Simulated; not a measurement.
Cell and atoms of amorphous Zr$_{20}$O$_{43}$In$_{2}$:

```
In2Zr20O43
1.0
    9.06980     0.15950     0.19634
    0.15950     9.61784    -0.19156
    0.19634    -0.19156     9.30412
Zr O In
20 43 2
Cartesian
  2.86742   0.18488   3.90276
  6.37993   1.85146   4.05628
  6.36061   2.96171   7.21707
  6.16338   7.91841   2.28891
  2.15989   4.17635   0.19388
  4.04672   1.36854   0.93637
  3.60834   3.47238   3.63213
  0.44967   2.88748   4.50592
  5.83518   8.21968   5.98791
  1.45586   6.05713   3.56854
  7.14487   0.12740   8.77461
  5.74125   5.94972   8.40444
  8.76684   5.75615   6.77932
  1.43615   0.09481   8.72608
  3.03229   7.86794   1.21677
  8.92100   6.63680   0.83202
  9.05016   9.63798   2.33377
  6.77473   5.42341   4.14430
  2.82104   5.64617   6.61547
  9.11871   8.93752   5.87697
  6.29702   4.03982   9.01126
  2.68843   7.79329   3.29476
  1.73018   0.17159   6.69451
  9.18936   7.55168   2.95711
  0.57246   0.33851   4.27488
  1.02260   4.04433   6.20692
  5.66116   7.10939   4.14519
  2.42209   2.14111   4.82034
  8.72975   5.12086   4.51496
  5.73856   3.86044   3.44917
  7.60331   8.47488   0.98410
  7.11328   9.54204   3.35333
  4.79433   6.80453   0.85997
  2.01215   0.59190   2.06422
  7.83578   6.14776   8.57532
  6.08749   1.41540   1.13267
  4.44728   6.78261   6.85468
  7.63009   2.65841   5.50974
  7.19373   6.06037   2.22827
  7.83965   2.01097   8.15358
  3.25560   5.24990   4.65757
  1.08356   8.24029   0.54559
  6.18084   8.11093   8.01815
  6.69815   4.99692   6.47758
  4.38647   1.60129   3.23396
  4.42971   9.48526   5.24516
  7.77139   7.30406   5.70672
  8.75869   1.13356   0.79075
  8.14009   2.38033   3.02476
  1.61403   3.94933   3.16178
  3.53759   3.33690   1.48963
  3.52386   9.09987   8.98489
  9.03624   8.81251   7.87214
  0.12617   4.30886   0.60646
  1.36098   5.81442   8.13352
  4.94535   2.65849   5.66817
  3.75605   4.53803   8.06366
  2.42411   2.01617   8.75903
  5.10390   1.42747   8.19587
  2.04799   5.94957   1.45436
  1.24884   6.87384   5.62530
  4.50820   9.08766   2.03938
  7.05320   0.15326   6.40246
  3.48698   1.46610   6.75618
  7.60321   3.09605   0.91807
```

Methods: PBE, scalar-relativistic without spin-orbit coupling; r2SCAN, scalar-relativistic without spin-orbit coupling; HSE06, scalar-relativistic without spin-orbit coupling. Neutral PBE cell, which sets geometry, pressure and energy: sampling: a 2×2×2 Γ-centred mesh; Fermi-Dirac width 0.02 eV; no spin polarisation. Exact exchange is cut at the faces of this 9 Å cell, which leaves hybrid gaps a finite-size error.

A CHGNet melt-quench gave the starting glass, which DFT then relaxed. O atoms were pushed apart during the dynamics, to hinder bonds among them. The hot cell started wider than the set density and was brought back towards it in steps. It is the lowest in DFT energy of 2 quenches. It is a model cell: composition and starting density were chosen by hand, and all elements were melted together. No dispersion term was used. The simulated quench is rapid and tends to freeze in more defects than a deposited or slowly cooled glass has. A cell of this size samples the disorder only roughly. Volume and shape were free in the relaxation.

### Question
Give the pressure, the energy against reference phases and the spacing of the highest filled and lowest empty levels.

### Answer

| Item | Result |
|---|---|
| Pressure on a 2×2×2 Γ-centred mesh | 0.03 GPa |
| Largest force and stress component on that mesh (the relaxation ran on the zone centre alone) | 0.09 eV/Å and 0.1 GPa |
| Energy relative to monoclinic ZrO2 + bixbyite In2O3 (lowest mix at this level among the phases computed, not always the ambient ones) | 162 meV/atom |
| Level gap on a 2×2×2 Γ-centred mesh (PBE) | 3.23 eV |
| Level gap at the zone centre (PBE) | 3.36 eV |
| Level gap at the zone centre (r2SCAN) | 3.82 eV |
| Level gap at the zone centre (HSE06) | 4.92 eV |
| Distance between the nearest levels spread over more than a fifth of the atoms or a third of the atoms of their main element (six at least) (PBE, zone centre) | 3.51 eV |

### Question
At PBE and the zone centre, how localised are the states just below and above the Fermi level (participation number: the atoms over which a state spreads)?

### Answer
The highest filled state is spread over 5.8 atoms' worth, largest on O24, with weights by element (charge in smoothed Voronoi cells) O 0.95, Zr 0.05, In 0.00. The lowest empty state is spread over 19.0 atoms' worth, largest on Zr10, with weights by element (charge in smoothed Voronoi cells) Zr 0.61, O 0.36, In 0.03.

At PBE the levels at the filled edge of the gap are localised (band-tail or defect states).

Cut-offs for bonds: Zr-Zr 3.41 Å, Zr-O 2.74 Å, Zr-In 3.27 Å, O-O 1.58 Å, O-In 2.50 Å, In-In 3.12 Å. Two cations that share two anions don't count as bonded, nor two that share one unless they lie closer than Zr-Zr 3.32 Å, Zr-In 3.18 Å, In-In 3.04 Å.

Added carriers, by PBE, scalar-relativistic without spin-orbit coupling run with an electronic-structure code on the zone centre alone. Charged cells keep the cell fixed and stand in a uniform background, with no image correction, at a width of 0.01 eV; where the count is odd the moment is locked at 1 μB, unless the neutral cell bore moments. Each starts from the undistorted neutral geometry alone. PBE's self-interaction favours spread-out carriers, so it can miss traps that a hybrid finds.

### Question
What happens at PBE when the cell takes an extra electron and the atoms relax?

### Answer
Relaxation lowers the charged cell by 0.13 eV. The largest moves are Zr16 0.10 Å, O57 0.08 Å, O24 0.08 Å, Zr5 0.07 Å. The level that holds the added charge spreads over 11.5 atoms' worth, most on Zr10 (weight 0.20): a partly localised carrier. No bond crosses its cut-off with a change of over 0.15 Å (metal-metal contacts aside). Made neutral again at that geometry, the cell lies +0.21 eV from the neutral start.

### Question
What happens at PBE when the cell takes a hole and the atoms relax?

### Answer
Relaxation lowers the charged cell by 0.27 eV. The largest moves are O22 0.23 Å, O39 0.19 Å, Zr18 0.14 Å, O62 0.13 Å. The level that was emptied spreads over 3.4 atoms' worth, most on O24 (weight 0.44): a localised (trapped) carrier, which neighbours of that atom can share. No bond crosses its cut-off with a change of over 0.15 Å (metal-metal contacts aside). Made neutral again at that geometry, the cell lies +0.80 eV from the neutral start.
